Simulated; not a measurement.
Consider MoTe₂ (space group P6_3/mmc, No. 194; a = 3.434 Å, c = 13.329 Å; layered, stacked along the Cartesian z axis). Axes: x lies along a and z along c of the hexagonal cell.

Method: DFT with PBEsol-D3(BJ), PAW potentials and a 420 eV plane-wave cutoff, without spin-orbit coupling.

Base values:

The pressure is 0.00 GPa.

Perturbation: uniaxial strain ε_xx = −3.00 %, all other strain components held at zero, atoms relaxed at fixed cell.

Task: How does this affect the energy relative to the base?

Result: The energy grows by 11 meV/atom.

Task: Estimate the effect on the pressure.

Result: The pressure (mean of the normal stresses, compression positive) goes from zero to 2.41 GPa.

No phonon test of stability was made.
